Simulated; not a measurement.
Worked sum: formation energy of Fe2O3 (corundum, R-3c) from the elements

Consider the formation energy of Fe2O3 (corundum, R-3c) from the elements. Reaction: 2 Fe (bcc) + 3/2 O2 (gas) → Fe2O3 (corundum). A negative value means that the right-hand side lies lower. The value is per atom of the solid.

Fe2O3 (corundum, R-3c), 10 atoms in the cell; spin state with PBE: moments up on 2 and down on 2 atoms, net moment 0.0 μB a cell. Conventional cell: a = 5.0085 Å, b = 5.0085 Å, c = 13.8701 Å, α = 90.00°, β = 90.00°, γ = 120.00°.

Fe (bcc, Im-3m), 1 atom in the cell; spin state with PBE: net moment 2.2 μB a cell.

The program with PAW potentials; structures come from PBE relaxations, nuclei static, no net charge. The program runs with its PAW set soft_1. Other levels take these structures. The lattices are those relaxed with PBE, so at other levels the solids can be strained, which adds to the spread. Space groups of crystals are read within 0.01 Å. The d electrons get no Hubbard U. No search over spin orders was made beyond those shown.

Total energies of the cells in eV, at zero smearing width. They compare only within one column; the weights balance every element.

| cell | atoms | weight | PBE+D3(BJ) | RPBE |
|---|---|---|---|---|
| Fe2O3 (corundum) | 10 | +1 | -21326.21953 | -21354.32797 |
| Fe (bcc) | 1 | −4 | -4480.84561 | -4485.26748 |
| O2 (gas) | 2 | −3 | -1129.95795 | -1133.90065 |

PBE+D3(BJ): (-21326.21953) − 4 × (-4480.84561) − 3 × (-1129.95795) = -12.963 eV; dividing by 10 atoms gives -1.30 eV/atom.

RPBE: (-21354.32797) − 4 × (-4485.26748) − 3 × (-1133.90065) = -11.556 eV; dividing by 10 atoms gives -1.16 eV/atom.

What follows from the PBE+D3(BJ) value: A formula unit of Fe2O3 has 5 atoms, so it forms with -1.2963 × 5 = -6.482 eV, or -625.4 kJ/mol at 96.485 kJ/mol per eV.
